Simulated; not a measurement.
Fluorite HfO2 (high-temperature phase) was calculated with PBEsol (plane waves, PAW).

Run with plane-wave cutoff 500 eV, 12×12×1 k mesh (along the axes of the cell as run), gaussian smearing 0.02 eV, scalar-relativistic PAW data made under PBE.

Q: Estimate the ionisation potential of the slab that the calculation returns.

A: 
* **ionisation potential of the slab**: 6.88 eV

Note: symmetry holds this phase in the static calculation, where it need not be a minimum; held by symmetry at 0 K, a high-temperature phase can be a saddle point.

Spin–orbit coupling is not included.

Static lattice: no zero-point or thermal effects.

It cost about 17 core-minutes (a rough figure) of CPU time.

The program is an electronic-structure code.
